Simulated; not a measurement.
## Ta, response to strain

The parent structure is Ta in the bcc (W type) structure (space group Im-3m, No. 229; a = 3.3205 Å; relaxed with 0.1 eV smearing). Axes: x, y, z lie along the cube axes.

Strains are applied to the cell and any free atomic positions relax; under biaxial strain the out-of-plane vector relaxes too.

The values are results of PBE (plane waves to 420 eV, PAW, spin-orbit coupling left out), not measurements.

Notes on the quantities. pressure: mean of the normal stresses, compression positive.

| case | out-of-plane strain | pressure |
|---|---|---|
| base | – | 0.0 GPa |
| biaxial strain −3.00 %, plane normal [001], relaxed out of plane | +3.91 % | 5.0 GPa |
| biaxial strain −1.50 %, plane normal [001], relaxed out of plane | +1.87 % | 2.4 GPa |
| biaxial strain −0.50 %, plane normal [001], relaxed out of plane | +0.61 % | 0.8 GPa |
| biaxial strain +0.50 %, plane normal [001], relaxed out of plane | -0.60 % | -0.7 GPa |
| biaxial strain +1.00 %, plane normal [001], relaxed out of plane | -1.20 % | -1.5 GPa |
| biaxial strain +1.50 %, plane normal [001], relaxed out of plane | [?] | -2.1 GPa |
| biaxial strain +2.00 %, plane normal [001], relaxed out of plane | -2.40 % | -2.7 GPa |
| biaxial strain +2.50 %, plane normal [001], relaxed out of plane | -3.02 % | [?] |
| biaxial strain +3.00 %, plane normal [001], relaxed out of plane | -3.67 % | [?] |

Task: Complete the table.

Result: 
- biaxial strain +1.50 %, plane normal [001], relaxed out of plane, out-of-plane strain: -1.80 %
- biaxial strain +2.50 %, plane normal [001], relaxed out of plane, pressure: -3.3 GPa
- biaxial strain +3.00 %, plane normal [001], relaxed out of plane, pressure: -3.7 GPa

No phonon test of stability was made. The final runs are not spin-polarised.

The program is a quantum-chemistry and plane-wave code.
